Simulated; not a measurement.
Point defect Ga vacancy + 1 H in zinc-blende GaP

Computed with PBE, PAW (plane waves to 420 eV). A supercell of 64 sites (2×2×2 repeats of a cell of 8 atoms) was used; the energies come from a 2×2×2 shifted sampling of its zone. Sites at the start: the Ga site; 1 H on the vacancy's neighbours. Energies of charged states are corrected for periodic images (point charge plus alignment at distant sites). Dielectric constants: PBE linear response of the host. Host gap at this level: 1.57 eV. A cell of this size leaves errors of a few tenths of an eV. PBE underestimates the host's gap, which shifts levels and can delocalise carriers. Spin–orbit coupling is left out. Each state is the lowest found from its start.

The name describes the start; the neighbours show where the atoms ended.

Charges with a result: +1, 0, −1, −2. Others weren't obtained, and one of them could lie lower, also by skipping a charge.

```json
[
 {"charge": "+1*", "moment (μB)": "quenched", "largest move off a lattice site (Å)": "0.16", "neighbours of the last H atom of the defect at the end (Å)": "P 1.43, P 2.86, P 2.86, P 2.86, Ga 3.10, Ga 3.10, Ga 3.10", "image correction with alignment (eV)": "–"},
 {"charge": "0†", "moment (μB)": "not spin-polarised", "largest move off a lattice site (Å)": "0.16", "neighbours of the last H atom of the defect at the end (Å)": "P 1.43, P 2.84, P 2.84, P 2.85, Ga 3.10, Ga 3.10, Ga 3.10", "image correction with alignment (eV)": "0.00"},
 {"charge": "−1†", "moment (μB)": "1.0", "largest move off a lattice site (Å)": "0.16", "neighbours of the last H atom of the defect at the end (Å)": "P 1.43, P 2.81, P 2.81, P 2.81, Ga 3.10, Ga 3.10, Ga 3.10", "image correction with alignment (eV)": "0.34"},
 {"charge": "−2", "moment (μB)": "not spin-polarised", "largest move off a lattice site (Å)": "0.20", "neighbours of the last H atom of the defect at the end (Å)": "P 1.43, P 2.75, P 2.75, P 2.75, Ga 3.10, Ga 3.10, Ga 3.10", "image correction with alignment (eV)": "0.88"}
]
```

* At this level the carrier isn't localised at the defect: at charge +1 holes occupy the valence band. Such a state is shallow or no state of the defect, and this cell gives it no level.

† Not settled in this cell, so no level is given: charge 0: a level filled in part, carriers not clearly localised; charge −1: a level filled in part. Charge 0 was run only without spin polarisation; a triplet, which two holes in a degenerate level can favour, wasn't tried and could lie lower.

Starting moments that weren't kept: charge +1 began with 1 μB and ended with 0.0.

Flagged in the runs: a strain field that reaches the edge of the cell.
